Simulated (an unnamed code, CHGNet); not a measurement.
How the c axis length of Hf2Si (I4/mcm, No. 140; start mp-9938) moves with the method

No measured value is used here.

Task: Put these levels in order of the c axis length that they give for Hf2Si (I4/mcm, No. 140; start mp-9938), smallest first: CHGNet 0.3.0 (CHGNet), CHGNet-r²SCAN (CHGNet), PBE-D3(BJ) (unnamed code).

Result: PBE-D3(BJ) (5.143 Å), CHGNet 0.3.0 (5.443 Å), CHGNet-r²SCAN (5.536 Å)

Density-functional levels without +SOC have no spin–orbit coupling. CHGNet-r²SCAN, CHGNet 0.3.0, PBE-D3(BJ): the relaxation could not lower the start's symmetry, so the cell can be a saddle point above a distorted one. The unnamed code's density-functional and Hartree–Fock values are scalar-relativistic unless marked +SOC, with PAW data made under PBE.

Machine-learned potentials (CHGNet 0.3.0, CHGNet-r²SCAN) are trained on DFT data, which may include these solids.

A start named mp-… is a Materials Project structure, which can be a computed phase never made.
